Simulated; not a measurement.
Consider MgTe in the zinc blende structure (space group F-43m, No. 216).

```
MgTe
1.0
    0.00000     3.21920     3.21920
    3.21920     0.00000     3.21920
    3.21920     3.21920     0.00000
Mg Te
1 1
Cartesian
  0.00000   0.00000   0.00000
  1.60960   1.60960   1.60960
```

Cartesian axes are those of the cell as printed.

Method: Kohn–Sham DFT with the PBEsol functional, run with PAW and 420 eV plane waves, no spin-orbit coupling, earlier PAW set.

For the base:

- Band gap: 2.35 eV
- Pressure: 0.00 GPa
- Valence-band top at Γ: 0.00, 0.00, 0.00 eV

Now apply this change: biaxial strain +0.31 %, plane normal [001], relaxed out of plane (Cartesian); in-plane vectors clamped, the third vector and the atoms free.

Task: How does this affect the band gap, pressure, valence-band top at Γ and hole mass?

Result: The band gap drops by 0.02 eV, from 2.35 eV to 2.33 eV; the pressure (mean of the normal stresses, compression positive) goes from zero to -0.07 GPa; the valence-band top at Γ (three highest levels, from the VBM) changes from 0.00, 0.00, 0.00 eV to 0.00, -0.02, -0.02 eV; the hole mass is 0.19 mₑ out of plane, 0.87 mₑ in plane (at Γ).

With Te present, leaving out spin-orbit coupling can change the band edges. Masses are band curvatures over ±0.01 Å⁻¹ around the edge. No phonon test of stability was made.
